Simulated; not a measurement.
Take GeSe in the GeS type structure (space group Pnma, No. 62; layered, stacked along the Cartesian x axis) as the base.

```
CELL_PARAMETERS angstrom
     10.96143     0.00000     0.00000
      0.00000     3.87567     0.00000
      0.00000     0.00000     4.43211
ATOMIC_POSITIONS crystal
  Ge 0.12324 0.25000 0.11389
  Ge 0.37676 0.75000 0.61389
  Ge 0.87676 0.75000 0.88611
  Ge 0.62324 0.25000 0.38611
  Se 0.85451 0.25000 0.49850
  Se 0.64549 0.75000 0.99850
  Se 0.14549 0.75000 0.50150
  Se 0.35451 0.25000 0.00150
```

Levels (PAW): PBE-D3(BJ) (420 eV, no SOC); r2SCAN (500 eV, scalar-relativistic without spin-orbit coupling); HSE06 (420 eV, no spin-orbit coupling); PBE+SOC (420 eV, spin-orbit coupling included).

One geometry, relaxed with PBE-D3(BJ), under each level:

| level | band gap | lowest conduction level above the VBM at special points | electron mass |
|---|---|---|---|
| PBE-D3(BJ) | 0.73 eV | Γ 0.73 eV; Y 1.11 eV; Z 1.24 eV; U 1.29 eV | 0.081 mₑ along a, 1.2 mₑ along b, 1.5 mₑ along c (off the special points) |
| r2SCAN | 0.94 eV | Γ 0.94 eV; Y 1.44 eV; Z 1.49 eV; U 1.52 eV | – |
| HSE06 | 1.23 eV | Γ 1.23 eV; Y 1.69 eV; Z 1.75 eV | – |
| PBE+SOC | 0.71 eV | Γ 0.71 eV; Y 1.09 eV; Z 1.22 eV; U 1.26 eV | 0.081 mₑ along a, 1.2 mₑ along b, 1.5 mₑ along c (off the special points) |

Single points use the geometry relaxed with PBE-D3(BJ). The hybrid gap comes from the SCF mesh plus the semilocal run's edge points and a few special points and is an upper bound. The spin-orbit shifts are approximate. Masses are band curvatures over ±0.01 Å⁻¹ around the edge. No phonon test of stability was made. The D3 term's C6 switches between coordination references near this geometry, which can add small steps to energies.
